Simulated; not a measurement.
## zincblende GaSb (F-43m) under uniaxial stress along [111]

Cell and atoms are relaxed with PBEsol to each stress (compression positive); bands and masses by r2SCAN with spin-orbit coupling, rigid bands (plane waves, PAW). Strains are changes of length against the unloaded cell.

```
GaSb
1.0
    0.00000     3.05585     3.05585
    3.05585     0.00000     3.05585
    3.05585     3.05585     0.00000
Ga Sb
1 1
Direct
  0.00000   0.00000   0.00000
  0.25000   0.25000   0.25000
```

| stress (GPa) | strain [111] (%) | strain [1−10] (%) | gap (eV) | mean mₑ* |
|---|---|---|---|---|
| -6.30 | 7.84 | -1.23 | closed | - |
| -4.50 | 5.22 | -0.88 | closed | - |
| 0 | 0 | 0 | 0.275 | - |
| 0.90 | -0.99 | 0.20 | 0.280 | - |

[111] is the direction of the load; [11−2] strains as [1−10]. Masses are conductivity masses at 300 K in electron masses, harmonic means over x, y and z. Closed means that the interpolated bands count as metallic. At -4.50 GPa the points of the k-mesh alone still show a gap of 0.11 eV, so closure there is uncertain. r2SCAN underestimates the gap of GaSb, so the tension that closes it comes out too small.

### Question
From the two loads next to zero, find the Young modulus and the ratio of transverse to axial strain.

### Answer
Between -4.50 and 0.90 GPa the strain along [111] changes by -6.21 % and that along [1−10] by 1.08 %. The modulus is 5.40/0.0621 = 87 GPa and the ratio of the strains 0.17 (PBEsol, atoms relaxed).

### Question
Is the response still linear at the largest tension?

### Answer
The modulus predicts 7.25 % at -6.30 GPa; the table has 7.84 %, so the crystal is softer there.

Masses are those of dilute carriers in rigid bands with one relaxation time, without polarons. Third decimals of gaps are kept for the arithmetic. Every relaxation keeps the zincblende phase (space group R3m under this load), so a transition, a distortion that breaks the symmetry or fracture can't show. The row at 0.90 GPa has an 8×8×8 k-mesh and 0.02 eV smearing, the others 12×12×12 and 0.05 eV, so the small difference between its gap and the unloaded one may not come from the load.
